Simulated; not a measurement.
**S_Ca (CaS (Fm-3m) host)**

All values below come from PBE, PAW (plane waves to 420 eV). Cell: 64 sites, 2×2×2 repeats of a cell of 8 atoms; final energies on a 2×2×2 shifted mesh. Site at the start: the Ca site. Finite-size correction: monopole term and site-potential alignment. Dielectric constants: PBE linear response of the host. Host gap at this level: 2.38 eV. A cell of this size leaves errors of a few tenths of an eV. PBE underestimates the host's gap, which shifts levels and can delocalise carriers. Spin–orbit coupling is left out. Each state is the lowest found from its start.

Formation energies E_f are given with the Fermi level at the valence-band maximum. Chemical conditions: Ca-rich (Δμ(Ca) = 0.00 eV, Δμ(S) = -4.35 eV; only phases computed here count, gases as isolated molecules at 0 K); S-rich (Δμ(Ca) = -4.35 eV, Δμ(S) = 0.00 eV; only phases computed here count, gases as isolated molecules at 0 K). Reference phases: Ca: fcc Ca, S: S8 molecule in a box.

In at least one state atoms left their starting sites on relaxation (a large move, or an atom on the emptied site), so the name describes the start.

Charges with a result: +2, +1, 0, −1. Others weren't obtained, and one of them could lie lower, also by skipping a charge.

```csv
charge,moment (μB),point group,largest move off a lattice site (Å),image correction with alignment (eV),"E_f, Ca-rich (eV)","E_f, S-rich (eV)"
+2,not spin-polarised,C3v,0.46,0.42,10.46,1.76
+1,1.0,C2v,0.52,0.08,10.68,1.98
0,not spin-polarised,Cs,1.34,0.00,11.18,2.47
−1,1.0,Cs,1.45,0.19,12.18,3.47
```

Point groups are those of the whole cell at tolerances of 0.03 and 0.1 Å ("near" where only the looser one holds); none is given for unsettled states.

Transition levels above the valence-band maximum: ε(+2/+1) = 0.22 eV; ε(+1/0) = 0.49 eV; ε(0/−1) = 1.00 eV. On the lower envelope of the bound states, inside the gap: (+2/+1) at 0.22 eV; (+1/0) at 0.49 eV; (0/−1) at 1.00 eV.

Flagged in the runs: a strain field that reaches the edge of the cell.

All states together cost around 6 core-hours (rough).
